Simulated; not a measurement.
Troubleshooting the program: a failed run on AgBr (Fm-3m, 2 atoms in the cell). The aim is a self-consistent single point with DFT, PBE, plane waves, PAW files.

Cell that was meant: a = 4.1020 Å, b = 4.1020 Å, c = 4.1020 Å, α = 60.00°, β = 60.00°, γ = 60.00°.

Part of the input:

Input:
```yaml
    paw: { folder: ./paw }
    kind: paw
scf:
  self_checks: low
output:
  forces: true
  eigenvalues: true
```

The program printed (abridged):

```
Error: YAML parse error: `scf.occupations.method` is required: fixed only where the cell keeps a band gap throughout the run, explicit beside scf.occupations.values (under evaluate: without them), else a smearing such as fermi_dirac (scf.occupations.width is optional; its entry in the input reference gives the default)
```

Q: Read the log: what does the program object to, and what is the fix?

A: The fault is no occupation method given. This program has no default for the filling of the bands. To fix it, state the occupation method. The program stopped before any SCF iteration.

An input that runs soundly differs in these lines (not the only fix; some lines may just follow from the change or write a value another way):
```diff
+  occupations:
+    method: fixed
```

With that input, the run converged in 8 iterations: free energy E − TS (on the zero of these files) -10374.4379 eV; top of the valence band (on the code's own zero) 7.59 eV; gap on the k-point mesh 0.75 eV; pressure 0.86 GPa (DFT, PBE, plane waves, PAW files).

On the sound input: the starting cell comes from a database of computed structures (which also holds hypothetical and non-ambient phases and stackings), without a prior relaxation at this level. Its lattice was rescaled by a random factor within 2.5 % of one. The program's pressure includes its estimate of the finite-basis (Pulay) stress.
